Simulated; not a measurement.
Defect migration in orthorhombic CsSnBr3: Cs vacancy, charge state -1. Method: PBE, PAW (plane waves to 420 eV).

Settings: 80 host sites, the relaxed PBE lattice, one k-point at (0.250, 0.250, 0.250), smearing 0.01 eV, spin-restricted, no image-charge correction. No zero-point or tunnelling terms. Spin-orbit coupling is left out. The charge state is imposed; whether it is stable for some Fermi level was not computed. Forms of the defect that were not tried may lie lower.

Barriers: single points on a 2×2×2 k-point mesh shifted by half a step at the bands' geometries.

Relaxed starting cell (atoms counted from 1):

```
Cs15Sn16Br48
1.0
   16.73067     0.00000     0.00000
    0.00000    11.76280     0.00000
    0.00000     0.00000    16.42909
Cs Sn Br
15 16 48
Direct
  0.47889   0.74967   0.50750
  0.98447   0.74981   0.00244
  0.97827   0.75086   0.50350
  0.23421   0.75040   0.23821
  0.23586   0.75047   0.75138
  0.72285   0.75019   0.23767
  0.72394   0.74958   0.74779
  0.27231   0.24998   0.25647
  0.27075   0.24996   0.75665
  0.76683   0.25005   0.25326
  0.77100   0.24969   0.75739
  0.02120   0.25011   0.49545
  0.02148   0.25030   0.99740
  0.52283   0.24964   0.49626
  0.51957   0.24951   0.99887
  0.00061   0.49969   0.25012
  0.00178   0.50172   0.74811
  0.50174   0.50233   0.24583
  0.49926   0.49991   0.75231
  0.00076   0.99885   0.24802
  0.00090   0.00054   0.75089
  0.50054   0.99884   0.24879
  0.50010   0.99763   0.74974
  0.25533   0.00079   0.99976
  0.25028   0.99846   0.49900
  0.74819   0.99822   0.00062
  0.75171   0.00063   0.50009
  0.25334   0.50215   0.00055
  0.25284   0.49803   0.49884
  0.75130   0.49995   0.99963
  0.74967   0.50184   0.50027
  0.25577   0.74918   0.47390
  0.24913   0.75133   0.98192
  0.75401   0.75085   0.47389
  0.76071   0.74952   0.97802
  0.00453   0.74944   0.27286
  0.00462   0.75081   0.77377
  0.49891   0.75056   0.27778
  0.49734   0.74891   0.76435
  0.50139   0.25023   0.23042
  0.50038   0.24909   0.72534
  0.99622   0.24949   0.22810
  0.99797   0.25074   0.72553
  0.24318   0.25133   0.02335
  0.24414   0.24899   0.52398
  0.74623   0.24949   0.02149
  0.74708   0.25076   0.52498
  0.35417   0.51173   0.14581
  0.35638   0.52108   0.64368
  0.85684   0.52221   0.14474
  0.85499   0.52754   0.64443
  0.35548   0.98965   0.14628
  0.35666   0.97788   0.64279
  0.85693   0.97692   0.14415
  0.85584   0.97357   0.64514
  0.10162   0.97491   0.10848
  0.10687   0.97047   0.60359
  0.61067   0.97852   0.10789
  0.60311   0.97277   0.60841
  0.39108   0.46869   0.40048
  0.39004   0.46018   0.88928
  0.89603   0.47271   0.39575
  0.89132   0.47073   0.89908
  0.14363   0.02340   0.35558
  0.14215   0.02332   0.85713
  0.64293   0.02336   0.35774
  0.64333   0.02287   0.85609
  0.39580   0.02992   0.39508
  0.38646   0.03961   0.89268
  0.89191   0.02836   0.39965
  0.89649   0.02964   0.89377
  0.10594   0.52538   0.10513
  0.10110   0.52928   0.60785
  0.60456   0.52338   0.11113
  0.60699   0.52720   0.60464
  0.14381   0.47536   0.35591
  0.14180   0.47825   0.85605
  0.64243   0.47766   0.35701
  0.64373   0.47580   0.85638
```
Cell charge -1.

End state 1 differs by these moves (Å; atoms that move under 0.08 Å are left out):

| atom | element | Δx | Δy | Δz |
|---|---|---|---|---|
| 1 | Cs | -0.08 | 0.01 | 0.03 |
| 2 | Cs | 0.05 | 0.00 | -0.13 |
| 3 | Cs | 0.07 | -0.01 | 0.07 |
| 4 | Cs | -0.09 | -0.01 | 0.03 |
| 5 | Cs | 3.98 | 0.00 | 4.07 |
| 6 | Cs | 0.06 | -0.01 | 0.09 |
| 7 | Cs | 0.15 | 0.00 | -0.05 |
| 10 | Cs | 0.08 | 0.00 | 0.09 |
| 14 | Cs | -0.15 | 0.00 | 0.10 |
| 24 | Sn | -0.13 | -0.03 | -0.03 |
| 28 | Sn | -0.07 | -0.03 | -0.04 |
| 33 | Br | 0.02 | -0.01 | 0.11 |
| 37 | Br | -0.22 | -0.03 | -0.14 |
| 39 | Br | 0.15 | 0.01 | 0.11 |
| 41 | Br | 0.03 | 0.01 | 0.11 |
| 46 | Br | -0.04 | 0.00 | 0.07 |
| 47 | Br | -0.11 | -0.01 | -0.04 |
| 48 | Br | 0.03 | 0.09 | -0.04 |
| 49 | Br | 0.11 | -0.10 | -0.04 |
| 51 | Br | 0.00 | -0.12 | -0.01 |
| 52 | Br | 0.03 | -0.11 | -0.04 |
| 53 | Br | 0.11 | 0.11 | -0.03 |
| 55 | Br | 0.00 | 0.10 | -0.02 |
| 57 | Br | -0.12 | 0.16 | -0.03 |
| 58 | Br | -0.14 | -0.16 | -0.03 |
| 59 | Br | 0.06 | -0.02 | -0.06 |
| 61 | Br | 0.04 | 0.12 | 0.12 |
| 62 | Br | -0.07 | -0.04 | 0.01 |
| 65 | Br | -0.05 | 0.05 | 0.06 |
| 69 | Br | 0.12 | -0.12 | 0.03 |
| 70 | Br | 0.03 | 0.03 | -0.08 |
| 71 | Br | -0.09 | 0.00 | 0.04 |
| 73 | Br | -0.05 | -0.16 | -0.08 |
| 74 | Br | -0.06 | 0.13 | -0.06 |
| 77 | Br | -0.06 | -0.08 | 0.07 |

Question: What is the computed forward and backward barriers to end state 1 (PBE, PAW)?

Answer: forward 0.60 eV, backward 0.60 eV; at the saddle point atom 5 has neighbours Br at 3.42, Br at 3.45, 2 Br at 3.53 Å. The saddle point's order was not checked, and it lies on a symmetry element of the cell, where a band can be held.

End state 2 differs by these moves (Å; atoms that move under 0.08 Å are left out):

```json
[
 {"atom": "1", "element": "Cs", "Δx": "-0.08", "Δy": "0.01", "Δz": "-0.13"},
 {"atom": "2", "element": "Cs", "Δx": "-0.03", "Δy": "0.01", "Δz": "0.10"},
 {"atom": "3", "element": "Cs", "Δx": "0.16", "Δy": "-0.01", "Δz": "-0.14"},
 {"atom": "4", "element": "Cs", "Δx": "4.03", "Δy": "0.00", "Δz": "-3.75"},
 {"atom": "5", "element": "Cs", "Δx": "-0.11", "Δy": "0.00", "Δz": "-0.18"},
 {"atom": "6", "element": "Cs", "Δx": "0.18", "Δy": "0.00", "Δz": "0.13"},
 {"atom": "7", "element": "Cs", "Δx": "0.06", "Δy": "0.01", "Δz": "-0.07"},
 {"atom": "10", "element": "Cs", "Δx": "0.08", "Δy": "0.00", "Δz": "0.06"},
 {"atom": "15", "element": "Cs", "Δx": "-0.08", "Δy": "0.00", "Δz": "0.07"},
 {"atom": "16", "element": "Sn", "Δx": "0.06", "Δy": "0.03", "Δz": "-0.05"},
 {"atom": "32", "element": "Br", "Δx": "-0.08", "Δy": "0.02", "Δz": "0.25"},
 {"atom": "33", "element": "Br", "Δx": "0.09", "Δy": "-0.01", "Δz": "-0.16"},
 {"atom": "34", "element": "Br", "Δx": "0.12", "Δy": "-0.01", "Δz": "0.06"},
 {"atom": "36", "element": "Br", "Δx": "-0.21", "Δy": "-0.01", "Δz": "-0.11"},
 {"atom": "38", "element": "Br", "Δx": "0.13", "Δy": "0.00", "Δz": "-0.10"},
 {"atom": "39", "element": "Br", "Δx": "0.02", "Δy": "0.02", "Δz": "0.20"},
 {"atom": "46", "element": "Br", "Δx": "-0.08", "Δy": "0.01", "Δz": "0.02"},
 {"atom": "48", "element": "Br", "Δx": "0.16", "Δy": "0.02", "Δz": "-0.06"},
 {"atom": "51", "element": "Br", "Δx": "0.06", "Δy": "-0.07", "Δz": "0.05"},
 {"atom": "52", "element": "Br", "Δx": "0.14", "Δy": "-0.02", "Δz": "-0.08"},
 {"atom": "56", "element": "Br", "Δx": "-0.03", "Δy": "0.11", "Δz": "-0.10"},
 {"atom": "58", "element": "Br", "Δx": "-0.06", "Δy": "-0.08", "Δz": "-0.04"},
 {"atom": "59", "element": "Br", "Δx": "0.00", "Δy": "-0.09", "Δz": "-0.03"},
 {"atom": "61", "element": "Br", "Δx": "0.01", "Δy": "0.12", "Δz": "0.13"},
 {"atom": "62", "element": "Br", "Δx": "-0.09", "Δy": "-0.04", "Δz": "0.04"},
 {"atom": "64", "element": "Br", "Δx": "-0.07", "Δy": "0.06", "Δz": "0.09"},
 {"atom": "69", "element": "Br", "Δx": "0.09", "Δy": "-0.11", "Δz": "0.04"},
 {"atom": "72", "element": "Br", "Δx": "-0.12", "Δy": "-0.11", "Δz": "-0.02"},
 {"atom": "74", "element": "Br", "Δx": "0.01", "Δy": "0.07", "Δz": "-0.07"},
 {"atom": "75", "element": "Br", "Δx": "-0.09", "Δy": "0.09", "Δz": "0.05"},
 {"atom": "76", "element": "Br", "Δx": "-0.08", "Δy": "-0.04", "Δz": "0.08"}
]
```

Question: What is the computed forward and backward barriers to end state 2 (PBE, PAW)?

Answer: forward 0.58 eV, backward 0.58 eV; at the saddle point atom 4 has neighbours Br at 3.46, Br at 3.47, Br at 3.49, Br at 3.51 Å. The saddle point's order was not checked.
